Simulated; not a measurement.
AlAs in the zinc blende type, held in plane at the (110) lattices named and relaxed along the normal at PBE; compressive side. Left out are strains over 5 %, unequal in-plane strains and gaps under 0.1 eV.

Values marked by level come from PBE (plane waves to 420 eV, PAW); HSE06 (plane waves to 420 eV, PAW). Geometries and values that name no level are of the first. Scalar-relativistic, without spin–orbit coupling; with elements this heavy it can move edges by tenths of an eV. HSE06 ran on meshes of its own (5×4×5); its edges and gaps are taken over the mesh and over extra points off it, mostly where PBE has its edges.

```csv
in-plane lattice of,in-plane strain (%),HSE06 gap (eV)
ZnS,-4.970,1.17
Si,-4.490,withheld
GaP,-3.870,1.45
GaAs -3 %,-2.680,1.72
GaAs -2 %,-1.670,1.91
BeTe,-1.130,2.00
```

Q: Fit y = a + b x to the rows shown by least squares, with x the second column and y the third, and predict the withheld row.

A: The fit gives a = 2.269 and b = 0.216, with a root-mean-square miss of 0.022 on the rows shown. At x = -4.490 it predicts 1.30; the run gives 1.29, a miss of +0.01.
